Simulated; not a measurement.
Consider the following.

```yaml
crystal:
  lattice:
    - [4.40352, 0.00000, 0.00000]
    - [0.00000, 4.40352, 0.00000]
    - [0.00000, 0.00000, 4.40352]
  atoms:
    - { symbol: Fe, position: [0.11298, 0.88702, 0.38702] }
    - { symbol: Fe, position: [0.88702, 0.38702, 0.11298] }
    - { symbol: Fe, position: [0.61298, 0.61298, 0.61298] }
    - { symbol: Fe, position: [0.38702, 0.11298, 0.88702] }
    - { symbol: Si, position: [0.40877, 0.59123, 0.09123] }
    - { symbol: Si, position: [0.59123, 0.09123, 0.40877] }
    - { symbol: Si, position: [0.90877, 0.90877, 0.90877] }
    - { symbol: Si, position: [0.09123, 0.40877, 0.59123] }
```

No spin polarisation.

Level of theory: DFT with PBEsol, PAW potentials and a 420 eV plane-wave cutoff, without spin-orbit coupling. Γ-centred 9×9×9 mesh, Fermi–Dirac width 0.05 eV.

Question: Predict the space group, gap character, band gap and width of the top valence band.

Answer: 
- Space group (of the atoms, moments ignored) = P2_13 (No. 198)
- Gap character (in this cell's own zone, which can be folded) = indirect, k = (0.111, 0.111, 0.222) in the run's primitive reciprocal basis → k = (0, 0.222, 1/3) in the run's primitive reciprocal basis (band edges among the points of the 9×9×9 mesh; symmetry-equivalent points are equally right)
- Band gap = 0.14 eV
- Width of the top valence band = 0.69 eV

The k-mesh was thinned below the usual density. Each relaxation kept the symmetry of its starting cell; stability was not tested. Starting moments died away in a run here; a magnetic solution may still exist.
